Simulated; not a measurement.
We look at the energy of the reaction as written. Reaction: 2 cell C → cell A + cell B. The sign is products less reactants.

Cell A: a slab of Cu (fcc, Fm-3m) cut along (100), 46 atoms, square cell of 7.70 Å (59.3 Å²), symmetry P4mm within 0.02 Å, 8.8 Å thick under 16 Å of vacuum, in-plane vectors held at the crystal's; planes from bottom to top: Cu9 × 5 | Cu, its two faces unlike (dipole correction applied); added, foreign or displaced atoms, above the top plane: Cu bound to 4 Cu at 2.42 Å; spin state with PBE: run without spin, k-point mesh 5×5×1.
```
CELL_PARAMETERS angstrom
      7.70007     0.00000     0.00000
      0.00000     7.70007     0.00000
      0.00000     0.00000    25.06709
ATOMIC_POSITIONS crystal
  Cu 0.00000 0.00000 0.32110
  Cu 0.33349 0.00000 0.32110
  Cu 0.66651 0.00000 0.32110
  Cu 0.00000 0.33349 0.32110
  Cu 0.33324 0.33324 0.32090
  Cu 0.66676 0.33324 0.32090
  Cu 0.00000 0.66651 0.32110
  Cu 0.33324 0.66676 0.32090
  Cu 0.66676 0.66676 0.32090
  Cu 0.16655 0.16655 0.39119
  Cu 0.50000 0.16684 0.39113
  Cu 0.83345 0.16655 0.39119
  Cu 0.16684 0.50000 0.39113
  Cu 0.50000 0.50000 0.39119
  Cu 0.83316 0.50000 0.39113
  Cu 0.16655 0.83345 0.39119
  Cu 0.50000 0.83316 0.39113
  Cu 0.83345 0.83345 0.39119
  Cu 0.00000 0.00000 0.46454
  Cu 0.33314 0.00000 0.46390
  Cu 0.66686 0.00000 0.46390
  Cu 0.00000 0.33314 0.46390
  Cu 0.33303 0.33303 0.46414
  Cu 0.66697 0.33303 0.46414
  Cu 0.00000 0.66686 0.46390
  Cu 0.33303 0.66697 0.46414
  Cu 0.66697 0.66697 0.46414
  Cu 0.16727 0.16727 0.53705
  Cu 0.50000 0.16693 0.53676
  Cu 0.83273 0.16727 0.53705
  Cu 0.16693 0.50000 0.53676
  Cu 0.50000 0.50000 0.53634
  Cu 0.83307 0.50000 0.53676
  Cu 0.16727 0.83273 0.53705
  Cu 0.50000 0.83307 0.53676
  Cu 0.83273 0.83273 0.53705
  Cu 0.00000 0.00000 0.60704
  Cu 0.33358 0.00000 0.60711
  Cu 0.66642 0.00000 0.60711
  Cu 0.00000 0.33358 0.60711
  Cu 0.33093 0.33093 0.60850
  Cu 0.66907 0.33093 0.60850
  Cu 0.00000 0.66642 0.60711
  Cu 0.33093 0.66907 0.60850
  Cu 0.66907 0.66907 0.60850
  Cu 0.50000 0.50000 0.67121
```

Cell B: a slab of Cu (fcc, Fm-3m) cut along (100), 44 atoms, square cell of 7.70 Å (59.3 Å²), symmetry P4mm within 0.02 Å, 7.1 Å thick under 16 Å of vacuum, in-plane vectors held at the crystal's; planes from bottom to top: Cu9 × 4 | Cu8; Cu missing from the crystal's sites; spin state with PBE: run without spin, k-point mesh 5×5×1.
```yaml
crystal:
  lattice:
    - [7.70007, 0.00000, 0.00000]
    - [0.00000, 7.70007, 0.00000]
    - [0.00000, 0.00000, 23.25970]
  atoms:
    - { symbol: Cu, position: [0.00003, 0.00003, 0.34597] }
    - { symbol: Cu, position: [0.33333, 0.00037, 0.34611] }
    - { symbol: Cu, position: [0.66663, 0.00003, 0.34597] }
    - { symbol: Cu, position: [0.00037, 0.33333, 0.34611] }
    - { symbol: Cu, position: [0.33333, 0.33333, 0.34592] }
    - { symbol: Cu, position: [0.66629, 0.33333, 0.34611] }
    - { symbol: Cu, position: [0.00003, 0.66663, 0.34597] }
    - { symbol: Cu, position: [0.33333, 0.66629, 0.34611] }
    - { symbol: Cu, position: [0.66663, 0.66663, 0.34597] }
    - { symbol: Cu, position: [0.16677, 0.16677, 0.42166] }
    - { symbol: Cu, position: [0.49990, 0.16677, 0.42166] }
    - { symbol: Cu, position: [0.83333, 0.16686, 0.42162] }
    - { symbol: Cu, position: [0.16677, 0.49990, 0.42166] }
    - { symbol: Cu, position: [0.49990, 0.49990, 0.42166] }
    - { symbol: Cu, position: [0.83333, 0.49981, 0.42162] }
    - { symbol: Cu, position: [0.16686, 0.83333, 0.42162] }
    - { symbol: Cu, position: [0.49981, 0.83333, 0.42162] }
    - { symbol: Cu, position: [0.83333, 0.83333, 0.42129] }
    - { symbol: Cu, position: [0.00033, 0.00033, 0.49991] }
    - { symbol: Cu, position: [0.33333, 0.00046, 0.50031] }
    - { symbol: Cu, position: [0.66634, 0.00033, 0.49991] }
    - { symbol: Cu, position: [0.00046, 0.33333, 0.50031] }
    - { symbol: Cu, position: [0.33333, 0.33333, 0.50072] }
    - { symbol: Cu, position: [0.66621, 0.33333, 0.50031] }
    - { symbol: Cu, position: [0.00033, 0.66634, 0.49991] }
    - { symbol: Cu, position: [0.33333, 0.66621, 0.50031] }
    - { symbol: Cu, position: [0.66634, 0.66634, 0.49991] }
    - { symbol: Cu, position: [0.16913, 0.16913, 0.57942] }
    - { symbol: Cu, position: [0.49754, 0.16913, 0.57942] }
    - { symbol: Cu, position: [0.83333, 0.16626, 0.57835] }
    - { symbol: Cu, position: [0.16913, 0.49754, 0.57942] }
    - { symbol: Cu, position: [0.49754, 0.49754, 0.57942] }
    - { symbol: Cu, position: [0.83333, 0.50041, 0.57835] }
    - { symbol: Cu, position: [0.16626, 0.83333, 0.57835] }
    - { symbol: Cu, position: [0.50041, 0.83333, 0.57835] }
    - { symbol: Cu, position: [0.83333, 0.83333, 0.57762] }
    - { symbol: Cu, position: [0.00004, 0.00004, 0.65322] }
    - { symbol: Cu, position: [0.33333, 0.99858, 0.65303] }
    - { symbol: Cu, position: [0.66662, 0.00004, 0.65322] }
    - { symbol: Cu, position: [0.99858, 0.33333, 0.65303] }
    - { symbol: Cu, position: [0.66809, 0.33333, 0.65303] }
    - { symbol: Cu, position: [0.00004, 0.66662, 0.65322] }
    - { symbol: Cu, position: [0.33333, 0.66809, 0.65303] }
    - { symbol: Cu, position: [0.66662, 0.66662, 0.65322] }
```

Cell C: a slab of Cu (fcc, Fm-3m) cut along (100), 45 atoms, square cell of 7.70 Å (59.3 Å²), symmetry P4/mmm within 0.02 Å, 7.2 Å thick under 16 Å of vacuum, in-plane vectors held at the crystal's; planes from bottom to top: Cu9 × 5; all atoms within 0.5 Å of the crystal's sites, so no reconstruction; spin state with PBE: run without spin, k-point mesh 5×5×1.
```xyz
45
Lattice="7.7001 0.0000 0.0000 0.0000 7.7001 0.0000 0.0000 0.0000 23.2597" Properties=species:S:1:pos:R:3 pbc="T T T"
Cu     0.0000     0.0000     8.0409
Cu     2.5667     0.0000     8.0409
Cu     5.1334     0.0000     8.0409
Cu     0.0000     2.5667     8.0409
Cu     2.5667     2.5667     8.0409
Cu     5.1334     2.5667     8.0409
Cu     0.0000     5.1334     8.0409
Cu     2.5667     5.1334     8.0409
Cu     5.1334     5.1334     8.0409
Cu     1.2833     1.2833     9.8020
Cu     3.8500     1.2833     9.8020
Cu     6.4167     1.2833     9.8020
Cu     1.2833     3.8500     9.8020
Cu     3.8500     3.8500     9.8020
Cu     6.4167     3.8500     9.8020
Cu     1.2833     6.4167     9.8020
Cu     3.8500     6.4167     9.8020
Cu     6.4167     6.4167     9.8020
Cu     0.0000     0.0000    11.6298
Cu     2.5667     0.0000    11.6298
Cu     5.1334     0.0000    11.6298
Cu     0.0000     2.5667    11.6298
Cu     2.5667     2.5667    11.6298
Cu     5.1334     2.5667    11.6298
Cu     0.0000     5.1334    11.6298
Cu     2.5667     5.1334    11.6298
Cu     5.1334     5.1334    11.6298
Cu     1.2833     1.2833    13.4577
Cu     3.8500     1.2833    13.4577
Cu     6.4167     1.2833    13.4577
Cu     1.2833     3.8500    13.4577
Cu     3.8500     3.8500    13.4577
Cu     6.4167     3.8500    13.4577
Cu     1.2833     6.4167    13.4577
Cu     3.8500     6.4167    13.4577
Cu     6.4167     6.4167    13.4577
Cu     0.0000     0.0000    15.2188
Cu     2.5667     0.0000    15.2188
Cu     5.1334     0.0000    15.2188
Cu     0.0000     2.5667    15.2188
Cu     2.5667     2.5667    15.2188
Cu     5.1334     2.5667    15.2188
Cu     0.0000     5.1334    15.2188
Cu     2.5667     5.1334    15.2188
Cu     5.1334     5.1334    15.2188
```

Plane-wave PAW calculations with the program, its default PAW set, cutoff 420 eV, 500 eV for r2SCAN. The structures are at rest with PBE, within the held lattices; other levels are single points on them. Neutral cells; Fermi-Dirac smearing of at most 0.10 eV in the solids, energies taken to zero width. The lattices are those relaxed with PBE, so at other levels the solids can be strained, which adds to the spread. Larger cells are relaxed from a start prepared with the learned potential CHGNet, on a coarser mesh till forces fall under 0.03 eV/Å, which some starts already meet. A dispersion term (D3(BJ), or D4 for r2SCAN) was computed beside these levels and is taken off wherever the name lacks it. Nuclei at rest; no vibrational terms. No structure search was made; lower ones may exist. No correction for cell size. Cell A has symmetry P4mm within 0.02 Å and got no random move, so less symmetric positions, which may lie lower, weren't tried. Cell B has symmetry P4mm within 0.02 Å and got no random move, so less symmetric positions, which may lie lower, weren't tried.

Question: Estimate the value that r2SCAN returns for this input.

Answer: 1.25 eV, for 2 cell C → cell A + cell B.

Question: What do the other levels give, and how wide is the spread?

Answer: 
| Level | value (eV) | less r2SCAN |
|---|---|---|
| PBE | 1.16 | -0.09 |

The levels shown span 0.09 eV, from PBE (1.16) to r2SCAN (1.25).
